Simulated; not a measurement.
System: NiAs-type CoSb. Method: BLYP (PAW).

Settings: plane-wave cutoff 520 eV, 18×18×12 k mesh (along the axes of the cell as run), Fermi–Dirac smearing 0.05 eV, no spin polarisation, scalar-relativistic PAW data made under PBE.

Cell (relaxed at this level):

Space group P6₃/mmc (No. 194); a = b = 3.9546 Å, c = 5.3203 Å, α = β = 90.00°, γ = 120.00°

| atom | site | symmetry | x | y | z |
|---|---|---|---|---|---|
| Co | 2a | -3m. | 0.0000 | 0.0000 | 0.0000 |
| Sb | 2c | -6m2 | 0.3333 | 0.6667 | 0.2500 |

Problem. Predict the bulk modulus B0 and pressure derivative B′ of the bulk modulus.

Solution. 
- bulk modulus B0: 108 GPa
- pressure derivative B′ of the bulk modulus: 5.0

The run finds no gap.

Note: the bulk modulus comes from volumes at which shape and atoms were relaxed.

Spin–orbit coupling is not included.

Computed values are for the static lattice.
